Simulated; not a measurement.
Consider the following.

End structure of the (10-10) surface of Ti3Al in its 1x1 cell (cut with top plane 2 Ti, bottom plane 2 Ti), outermost plane spacing 0.82 Å in the ideal cut:

```yaml
crystal:
  lattice:
    - [4.65576, 0.00000, 0.00000]
    - [0.00000, 5.75552, 0.00000]
    - [0.00000, 0.00000, 29.50000]
  atoms:
    - { symbol: Ti, position: [0.75000, 0.23853, 0.27824] }
    - { symbol: Ti, position: [0.75000, 0.76147, 0.27824] }
    - { symbol: Al, position: [0.25000, 0.50000, 0.29917] }
    - { symbol: Ti, position: [0.25000, 0.00000, 0.30614] }
    - { symbol: Ti, position: [0.75000, 0.50000, 0.35530] }
    - { symbol: Al, position: [0.75000, 0.00000, 0.35975] }
    - { symbol: Ti, position: [0.25000, 0.75387, 0.38664] }
    - { symbol: Ti, position: [0.25000, 0.24613, 0.38664] }
    - { symbol: Ti, position: [0.75000, 0.75097, 0.44402] }
    - { symbol: Ti, position: [0.75000, 0.24903, 0.44402] }
    - { symbol: Al, position: [0.25000, 0.00000, 0.47151] }
    - { symbol: Ti, position: [0.25000, 0.50000, 0.47311] }
    - { symbol: Ti, position: [0.75000, 0.00000, 0.52689] }
    - { symbol: Al, position: [0.75000, 0.50000, 0.52849] }
    - { symbol: Ti, position: [0.25000, 0.25097, 0.55598] }
    - { symbol: Ti, position: [0.25000, 0.74903, 0.55598] }
    - { symbol: Ti, position: [0.75000, 0.25387, 0.61336] }
    - { symbol: Ti, position: [0.75000, 0.74613, 0.61336] }
    - { symbol: Al, position: [0.25000, 0.50000, 0.64025] }
    - { symbol: Ti, position: [0.25000, 0.00000, 0.64470] }
    - { symbol: Ti, position: [0.75000, 0.50000, 0.69386] }
    - { symbol: Al, position: [0.75000, 0.00000, 0.70083] }
    - { symbol: Ti, position: [0.25000, 0.73853, 0.72176] }
    - { symbol: Ti, position: [0.25000, 0.26147, 0.72176] }
```

Slab: 24 atoms, Al6Ti18, 13.3 Å thick at the start; k 8x7x1, smearing 0.1 eV, dipole-corrected; all atoms relaxed; start symmetry kept, larger cells not searched; no spin, no spin-orbit, no U.

Question: Estimate the surface energy (mean of both faces) that PBE returns for this input.

Answer: 2.03 J/m²

Question: What is the computed work function of the top face (PBE)?

Answer: 3.55 eV
